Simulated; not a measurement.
Input and output of a self-consistent single point for ZrC (I4mm, 2 atoms in the cell) (unnamed code).

Method: PBE (plane waves, PAW; the unnamed code).

```yaml
crystal:
  lattice:
    - [0.00000, 2.35705, 2.35705]
    - [2.35705, 0.00000, 2.35705]
    - [2.35705, 2.35705, 0.00000]
  atoms:
    - { symbol: Zr, position: [0.01061, 0.01061, 0.98939] }
    - { symbol: C, position: [0.50000, 0.50000, 0.50000] }
```

Reference input (self-consistent single point, DFT, PBE, plane waves, default PAW files): basis.ecutwfc = 420 eV; kpoints.mp_grid.grid = 12 12 12; hamiltonian.xc = pbe; hamiltonian.pseudopotentials = {kind: paw} (the program's default PAW files); scf.occupations.method = fermi_dirac; scf.occupations.width = 0.1 eV. This run's input differs from it in these lines:

Unnamed-code input:
```diff
@@ -13,3 +13,3 @@
   mp_grid:
-    grid: [12, 12, 12]
+    grid: [19, 19, 19]
 hamiltonian:
@@ -21,3 +21,3 @@
     method: fermi_dirac
-    width: 0.1
+    width: 0.05
 output:
```

Output (repeated stretches shortened):

```
SCF iter   1: F=—  HF=-4436.488754 eV  |F-HF|=—  |Δ(HF+E_count)|=         —  Δρ=1.55e-3  dr2=6.49e-4  ethr=1.77e-3  ⟨swp⟩=5.0  Hψ=33125  notcnv=0
all-band conjugate gradients solve this SCF's bands
preconditioner: auto → none
SCF iter   2: F=—  HF=-4436.488381 eV  |F-HF|=—  |Δ(HF+E_count)|=   3.72e-4  Δρ=9.05e-4  dr2=2.45e-4  ethr=4.06e-6  ⟨swp⟩=2.5  Hψ=14518  notcnv=0
SCF iter   3: F=—  HF=-4436.488363 eV  |F-HF|=—  |Δ(HF+E_count)|=   1.79e-5  Δρ=2.76e-4  dr2=1.74e-5  ethr=1.53e-6  ⟨swp⟩=2.0  Hψ=8454  notcnv=0
SCF iter   4: F=—  HF=-4436.488356 eV  |F-HF|=—  |Δ(HF+E_count)|=   7.47e-6  Δρ=8.99e-5  dr2=1.78e-6  ethr=1.09e-7  ⟨swp⟩=2.1  Hψ=10606  notcnv=0
iter 5 did not close the SCF: its close was put off for the readings that it lacked (scf_convergence_deferred on its scf_iter line)
SCF iter   5: F=-4436.488355 eV  HF=-4436.488355 eV  |F-HF|=6.27e-10  |Δ(HF+E_count)|=   5.83e-7  Δρ=1.13e-5  dr2=1.81e-8  ethr=1.11e-8  ⟨swp⟩=2.0  Hψ=10962  notcnv=0
SCF iter   6: F=-4436.488355 eV  HF=-4436.488355 eV  |F-HF|=4.38e-9  |Δ(HF+E_count)|=   8.22e-9  Δρ=5.51e-6  dr2=5.88e-9  ethr=1.13e-10  ⟨swp⟩=2.0  Hψ=22388  notcnv=0
SCF 1 converged in 6 iterations: F = -4436.488355 eV  dr2 = 5.88e-9
Free energy (F): -4436.488355 eV
Internal energy: -4436.485843 eV  (E = F + TS)
E sigma→0 (E₀):  -4436.487099 eV
Entropy (-TS):   -0.002512 eV (-1.256 meV/atom)
Fermi energy:    14.742889 eV
--- Forces (eV/Å), atoms counted from 1 ---
  atom   1  Zr     0.00000000     0.00000000    -0.33500589
  atom   2  C      0.00000000     0.00000000     0.33497717
--- Stress (GPa, compression-positive) ---
       -0.770663       0.000000       0.000000
        0.000000      -0.770663       0.000000
        0.000000       0.000000      -0.142724
  P = ⅓ Tr σ = -0.5614 GPa (-5.614 kbar)
  The stress holds the Pulay correction. Without it, at fixed plane waves, as pw.x and ABINIT print it: P = -0.7604 GPa
```

The run converged in 6 iterations. Against the reference run the free energy goes up by 1.8 meV/atom, the pressure hardly changes (-0.54 to -0.56 GPa) and the largest force moves little (0.333 to 0.335 eV/Å).

The starting cell has typed, rounded lattice constants, without a prior relaxation at this level. Its lattice was rescaled by up to half a per cent. One atom was moved a little off its site on purpose. The unnamed code's pressure includes its estimate of the finite-basis (Pulay) stress.
